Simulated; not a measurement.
Take Se (space group P3_121, No. 152; a = 4.039 Å, c = 5.121 Å; made of chains) as the base.

Calculations: Kohn–Sham DFT with the PBEsol functional, run with PAW and 420 eV plane waves, no spin-orbit coupling.

One change was made to it, and the crystal was relaxed again, ending as simple cubic (Pm-3m, one atom per cell). Results:

```
quantity                             base       after
-----------------------------  ----------  ----------
band gap                          0.39 eV        zero
shortest interatomic distance     2.437 Å     2.668 Å
density                        5.44 g/cm³  6.35 g/cm³
```

Task: Which of these changes matches the shifts?
(A) Se → Te
(B) Se → As
(C) Se → Ge

Result: C, Se → Ge. For comparison, the shortest interatomic distance in the other runs: Se → As gives 2.689 Å; Se → Te gives 2.908 Å.

Spin-orbit coupling, missing from the scalar runs, can matter with Te. Stability against distortions was not tested. As relaxed here, Ge is a hypothetical phase, not in the database extracts checked. For As in this form, whether it has been made was not checked. Ge and As both relaxed to simple cubic (Pm-3m) and are no longer made of chains, so their shifts include this change of structure. No dispersion term is included in the PBEsol runs. This is not the structure that As has at room temperature and ambient pressure. A zero or small gap of Te can be the functional's error rather than a property of the material.
